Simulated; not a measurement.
A run: Ta2N with a change (Ta → W); PBEsol-D3(BJ)/PAW, scalar-relativistic without spin-orbit coupling.

Input:

Input:
```yaml
crystal:
  lattice:
    - [2.7839172906, 0, 0]
    - [-1.3919586453, 2.4109430957, 0]
    - [0, 0, 5.2618837181]
  atoms:
    - { symbol: N, position: [0, 0, 0] }
    - { symbol: W, position: [0.3333333333, 0.6666666667, 0.2695137276] }
    - { symbol: W, position: [0.6666666667, 0.3333333333, 0.7304862724] }
basis: { ecutwfc: 420, ecutrho_ratio: 4, xc_grid: 2, fft_grid_basis: typed }
kpoints: { mp_grid: { grid: [19, 19, 9] } }
hamiltonian:
  xc: pbesol
  dispersion: d3bj
  pseudopotentials: { kind: paw }
scf: { occupations: { method: fermi_dirac, width: 0.05 }, convergence: { dr2_threshold: 0.0000000003 } }
output: { forces: true, stress: true }
checkpoint: { write: state.ck, write_every: 1000 }
```

Output (explanatory and most iteration lines left out):

```
Pseudopotential: N, paw, valence charge 5
Pseudopotential: W, paw, valence charge 14
Crystal: 3 atoms, lattice volume = 35.317 Å³
Basis set: ecut = 420 eV, 677 PW (Γ), exchange–correlation on 40×40×72 points (8 copies of the dense FFT grid, shifted against one another)
Bands: 21, of which v1, the nominal top of the filled ones, is band 17 counted from 1 (16 counted from 0)
Symmetry: 12 space group operations
Space group: P-3m1 (ITA 164), of the structure as read, at distance tolerance 3.3e-5 Å
k-points: 320 of 3249
Functional: x = pbesol(κ = 0.804, μ = 0.12345679012345678), c = pbesol(β = 0.046)
SCF iter   1: F=—  HF=-20893.438519 eV  |F-HF|=—  |Δ(HF+E_count)|=         —  Δρ=2.36e-2  dr2=1.78e-1  ethr=1.77e-3  ⟨swp⟩=5.9  Hψ=31719  notcnv=0
SCF iter   2: F=—  HF=-20893.405229 eV  |F-HF|=—  |Δ(HF+E_count)|=   3.33e-2  Δρ=1.04e-2  dr2=3.17e-2  ethr=5.40e-4  ⟨swp⟩=2.0  Hψ=10163  notcnv=0  defer=10
SCF 1 converged in 8 iterations: F = -20893.397334 eV  dr2 = 6.08e-11
SCF converged after 8 iterations
Free energy (F): -20893.397334 eV
Internal energy: -20893.380529 eV  (E = F + TS)
E sigma→0 (E₀):  -20893.388931 eV
Entropy (-TS):   -0.016805 eV (-5.602 meV/atom)
Fermi energy:    23.039693 eV
  E_disp       = -1.680977  (pairwise vdW)
--- Forces (eV/Å), atoms counted from 1 ---
  atom   1  N      0.00000000     0.00000000     0.00000000
  atom   2  W      0.00000000     0.00000000     0.00006387
  atom   3  W      0.00000000    -0.00000000    -0.00006387
--- Stress (GPa, compression-positive) ---
        0.000519      -0.000000       0.000000
       -0.000000       0.000519       0.000000
        0.000000       0.000000       0.001418
  P = ⅓ Tr σ = 0.0008 GPa (0.008 kbar)
```

Stability against distortions was not tested. The final runs are not spin-polarised. An odd electron count without spin: W2N. The cell was made from Ta2N by this change: Ta → W; the result is a hypothetical phase, not in the database extracts checked. W2N changed shape or symmetry markedly on relaxing and may have left the parent's structure type.
